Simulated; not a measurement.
A geometry from early in the relaxation of a constructed model of the (110) surface of bcc V, a pseudomorphic layer of Fe in the host's stacking (bottom of the slab: a bare face, its two planes held).

```yaml
crystal:
  lattice:
    - [2.59563, 0.00000, 0.00000]
    - [-0.86521, 2.44719, 0.00000]
    - [0.00000, 0.00000, 29.50000]
  atoms:
    - { symbol: V, position: [0.50000, 0.50000, 0.27694] }
    - { symbol: V, position: [0.00000, 0.00000, 0.34878] }
    - { symbol: V, position: [0.50000, 0.50000, 0.42074] }
    - { symbol: V, position: [0.00000, 0.00000, 0.49321] }
    - { symbol: V, position: [0.50000, 0.50000, 0.56611] }
    - { symbol: V, position: [0.00000, 0.00000, 0.63962] }
    - { symbol: Fe, position: [0.50000, 0.50000, 0.71646] }
```

Set-up: 7 atoms, 13.2 Å thick at the start; mesh 15x15x1; 0.1 eV smearing; dipole correction on; one frame; start symmetry kept, larger cells not searched; spin-polarised, no spin-orbit, no U.

**Question.** Which of the free atoms feel forces over three tenths of the largest in PBE run with an electronic-structure code, and what are they? Held atoms (counted from 1): 1, 2.

**Answer.** 

```tsv
atom	Fx (eV/Å)	Fy	Fz
Fe7	0.00	0.00	-1.09
V6	0.00	0.00	0.77
```
